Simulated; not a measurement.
Structure of molten In₉Ga₉Zn₉O₃₄H₂ (periodic cell): The frame is taken from the liquid, at a set temperature of 2300 K (mean kinetic temperature of the stretch 2213 K), run with the CHGNet potential and a short-range wall. O atoms were pushed apart under 1.9 Å during the dynamics, to hinder bonds among them. The volume is set by the preparation, not predicted. It is a model cell: composition and starting density were chosen by hand, and all elements were melted together. Formal charges leave 6 electrons over. The stretch lasted under a few ps.

```xyz
63
Lattice="9.2004 0.0000 0.0000 0.0000 9.2004 0.0000 0.0000 0.0000 9.2004" Properties=species:S:1:pos:R:3 pbc="T T T"
In     2.9713     0.8367     0.8905
In     1.0986     5.9605     5.5623
In     3.0333     6.7498     1.8621
In     1.1382     9.1801     3.7569
In     7.8723     7.1593     3.4253
In     0.4359     2.9471     6.4464
In     8.2096     0.3954     1.3267
In     8.2393     4.9414     1.4565
In     4.2622     6.9693     6.7243
Ga     1.0134     2.6680     0.4413
Ga     6.0137     3.4717     5.0343
Ga     1.4374     6.6099     8.0964
Ga     6.2434     6.7977     0.8641
Ga     3.5860     1.1644     6.8562
Ga     4.7954     8.9985     3.6280
Ga     2.1019     4.0824     3.3732
Ga     6.8142     5.4592     7.0257
Ga     4.1717     4.4660     0.4153
Zn     6.6833     2.4553     7.9378
Zn     5.5552     0.1817     8.3977
Zn     0.8434     9.0341     7.3570
Zn     7.7466     8.0293     6.4725
Zn     6.3723     0.9648     5.6643
Zn     8.5663     3.5151     3.6770
Zn     6.1084     2.7046     1.7978
Zn     5.4448     5.3383     3.8863
Zn     3.8178     2.4781     3.7503
O      1.1902     4.4947     1.3404
O      3.5378     8.9187     7.9974
O      5.8298     6.0681     5.7153
O      3.6584     4.6900     2.1198
O      6.3901     3.9728     2.9993
O      8.8437     5.3841     3.4377
O      8.0864     7.1900     1.0720
O      4.4149     8.5295     1.0997
O      4.8406     2.9480     6.9110
O      0.8885     3.7388     4.8857
O      1.1792     7.4312     0.7641
O      8.4588     2.7242     1.4080
O      1.6836     4.6481     7.2012
O      3.4170     6.2016     8.7586
O      7.6140     0.7528     7.2745
O      3.1925     2.7440     0.4649
O      4.1611     4.0747     4.7089
O      0.9366     0.6694     0.1277
O      1.7536     1.4471     6.9889
O      6.5659     8.5988     4.3241
O      5.4269     7.0049     2.7613
O      6.1442     7.3499     8.0791
O      2.3340     5.8553     3.9435
O      2.1975     7.4410     6.6089
O      8.0730     3.8624     7.5857
O      7.7067     2.5406     5.0624
O      6.0391     4.6510     0.1030
O      4.4175     0.2251     5.6811
O      6.1989     1.5367     0.2382
O      5.2469     1.4254     2.9224
O      0.0275     8.6526     5.5266
O      1.8129     2.0733     2.9353
O      3.1043     8.1034     3.4370
O      8.6941     6.4732     6.9923
H      2.5469     4.9573     6.8062
H      0.0555     7.4594     0.9454
```

Level of theory: PBE, scalar-relativistic without spin-orbit coupling (plane waves to 420 eV, PAW). Sampling: the zone centre alone; Fermi-Dirac width 0.1 eV; no spin polarisation.

Task: What static pressure (without the ions' kinetic part) does the frame have on this sampling and cutoff?

Result: 5.72 GPa

Task: Predict the force on each atom.

Result: 
| atom | Fx | Fy | Fz |
|---|---|---|---|
| In1 | 1.62 | -3.31 | -0.02 |
| In2 | -1.78 | 0.67 | -3.12 |
| In3 | 0.00 | 0.58 | -0.27 |
| In4 | -0.06 | -0.39 | -0.37 |
| In5 | -0.90 | 2.77 | 0.87 |
| In6 | -2.53 | -3.21 | 5.47 |
| In7 | -0.26 | 1.11 | -0.01 |
| In8 | 1.28 | -1.37 | -2.19 |
| In9 | -0.69 | 2.11 | 2.00 |
| Ga10 | 0.15 | 1.84 | 1.67 |
| Ga11 | -0.47 | -1.71 | 1.73 |
| Ga12 | 0.75 | -0.87 | 4.00 |
| Ga13 | -2.58 | 0.59 | -1.14 |
| Ga14 | -1.23 | 3.09 | 1.85 |
| Ga15 | -0.02 | -2.52 | -0.76 |
| Ga16 | -0.51 | 1.35 | -2.09 |
| Ga17 | 3.53 | -1.45 | 3.99 |
| Ga18 | -0.93 | -0.60 | -1.81 |
| Zn19 | 0.57 | 1.91 | -0.92 |
| Zn20 | -0.89 | -2.42 | 0.71 |
| Zn21 | -0.10 | 0.66 | -0.15 |
| Zn22 | -1.46 | 1.29 | 0.59 |
| Zn23 | 1.13 | -0.79 | -0.29 |
| Zn24 | -0.65 | -1.36 | -0.67 |
| Zn25 | 0.16 | -1.75 | -2.57 |
| Zn26 | -1.88 | 3.08 | -2.07 |
| Zn27 | 0.15 | -1.18 | -0.84 |
| O28 | -0.72 | -0.83 | -0.48 |
| O29 | 1.19 | 1.37 | 0.50 |
| O30 | -0.63 | 0.18 | -1.72 |
| O31 | 0.52 | 0.67 | 1.05 |
| O32 | 1.61 | 0.95 | 1.60 |
| O33 | -0.33 | 1.15 | 0.79 |
| O34 | -2.27 | -0.68 | 0.77 |
| O35 | -0.12 | 0.02 | 0.87 |
| O36 | 1.19 | -1.79 | -0.35 |
| O37 | 2.12 | 2.49 | -5.18 |
| O38 | 0.34 | -0.90 | -1.51 |
| O39 | -0.23 | -0.12 | 0.47 |
| O40 | 0.75 | 1.58 | 0.69 |
| O41 | -0.05 | -1.70 | 0.02 |
| O42 | -0.89 | -0.77 | -0.40 |
| O43 | -0.64 | 1.13 | -1.48 |
| O44 | -0.06 | -0.80 | 0.07 |
| O45 | -0.20 | 1.67 | 0.38 |
| O46 | 0.31 | 1.49 | -1.04 |
| O47 | 0.32 | 0.43 | 0.97 |
| O48 | 1.87 | -1.83 | -1.20 |
| O49 | 0.09 | -0.65 | 0.12 |
| O50 | -0.51 | -0.50 | 0.01 |
| O51 | -0.38 | -0.55 | -0.43 |
| O52 | -0.84 | 0.23 | -0.22 |
| O53 | -1.55 | -0.41 | 0.37 |
| O54 | -0.29 | 1.28 | 0.19 |
| O55 | 2.38 | -1.35 | -3.77 |
| O56 | 0.13 | 0.49 | 2.28 |
| O57 | -1.58 | 0.54 | 1.41 |
| O58 | 1.59 | 0.13 | -0.71 |
| O59 | 1.56 | -0.04 | 0.48 |
| O60 | -0.18 | 2.60 | 1.02 |
| O61 | 0.39 | -1.32 | 0.36 |
| H62 | 0.34 | -1.67 | 0.91 |
| H63 | 2.38 | -0.60 | -0.42 |
(forces in eV/Å)
